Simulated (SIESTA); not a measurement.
SIESTA run on TiSe2 (P-3m1, 3 atoms in the cell): self-consistent single point.

Method of the run: GGA PBE, numerical atomic orbitals TZP, PseudoDojo PBE standard norm-conserving potentials (rewritten from UPF to PSML) run with SIESTA.

```
CELL_PARAMETERS angstrom
      3.47441     0.00000     0.00000
     -1.73721     3.00893     0.00000
      0.00000     0.00000     6.20100
ATOMIC_POSITIONS crystal
  Ti 0.00000 0.00000 0.00000
  Se 0.33333 0.66667 0.23993
  Se 0.66667 0.33333 0.76007
```

Reference input (self-consistent single point, DFT, GGA PBE, numerical atomic orbitals TZP, PseudoDojo PBE standard norm-conserving potentials (rewritten from UPF to PSML)): XC.functional = GGA; XC.authors = PBE; potentials = PseudoDojo PBE standard; PAO.BasisSize = TZP; PAO.EnergyShift = 0.01 Ry; MeshCutoff = 300 Ry; kgrid.MonkhorstPack = 9 9 5; OccupationFunction = FD; ElectronicTemperature = 1160.45 K; MaxSCFIterations = 150; SCF.Mixer.Method = Pulay; SCF.Mixer.Weight = 0.2. This run's input differs from it in these lines:

```diff
@@ -40,3 +40,6 @@
 SCF.Mixer.History            8
-SCF.DM.Tolerance             1.0E-05
+SCF.DM.Converge              false
+SCF.H.Converge               false
+SCF.FreeE.Converge           true
+SCF.FreeE.Tolerance          1.0E-01 eV
 Diag.ParallelOverK           true
```

Log, with long lists cut:

```
        iscf     Eharris(eV)        E_KS(eV)     FreeEng(eV)     dDmax    Ef(eV) dHmax(eV)
   scf:    1    -8195.535280    -8208.007265    -8208.010974  1.699760 -3.719789 14.130288
   scf:    2    -8208.595736    -8212.199843    -8212.232301  0.251577 -4.615097  3.347879
   scf:    3    -8212.603824    -8212.872339    -8212.893790  0.101868 -4.414700  2.127868
   scf:    4    -8211.758389    -8212.632246    -8212.665026  0.059693 -4.792378  3.335339
   scf:    5    -8198.520084    -8207.080462    -8207.135863  0.119195 -5.248994 13.731981
   scf:    6    -8214.421874    -8212.945981    -8212.973960  0.147736 -4.713509  1.230004
   scf:    7    -8212.766102    -8212.864883    -8212.894628  0.009293 -4.757754  2.060795
SCF Convergence by FreeE criterion
|FreeE_i-FreeE_(i-1)| (eV) <     0.10000000
max |DM_out - DM_in|         :     0.0092934272
max |H_out - H_in|      (eV) :     2.0607946371
SCF cycle converged after 7 iterations

Using DM_out to compute the final energy and forces

siesta: E_KS(eV) =            -8212.8649

siesta: E_KS - E_eggbox =     -8212.8649

siesta: Atomic forces (eV/Ang):
     1   -0.000000    0.000000   -0.000000
     2   -0.000277    0.000160    1.352796
     3    0.000277   -0.000160   -1.352796
   Tot    0.000000    0.000000    0.000000
   Max    1.352796
   Res    0.637714    sqrt( Sum f_i^2 / 3N )
   Max    1.352796    constrained

Stress tensor Voigt[x,y,z,yz,xz,xy] (kbar):      -69.04      -67.84      -66.30       -0.02        0.03        1.04
(Free)E + p*V (eV/cell)    -8210.1544
   [... lines left out ...]
siesta: FreeEng =     -8212.894628
   [... lines left out ...]
siesta:    -0.043090    0.000646    0.000016
siesta:     0.000646   -0.042343   -0.000009
siesta:     0.000017   -0.000010   -0.041379

siesta: Cell volume =         64.826900 Ang**3

siesta: Pressure (static):
siesta:                Solid            Molecule  Units
siesta:           0.00046039          0.00070470  Ry/Bohr**3
siesta:           0.04227063          0.06470293  eV/Ang**3
siesta:          67.72501133        103.66552154  kBar
```

The run converged in 7 iterations. Against the reference run the free energy rises by 41.0 meV/atom, the pressure goes from 7.07 to 6.77 GPa and the largest force goes from 1.207 to 1.353 eV/Å.

The starting cell comes from a database of computed structures (which also holds hypothetical and non-ambient phases and stackings), without a prior relaxation at this level. Its lattice was rescaled by a random factor within 2.5 % of one. Spin polarisation is off, so a magnetic state, if there is one, cannot be reached. Values carry the incompleteness of an atom-centred basis. With a pressure of about 7 GPa the cell is away from its equilibrium volume at this level. Forces in this geometry exceed 1 eV/Å.
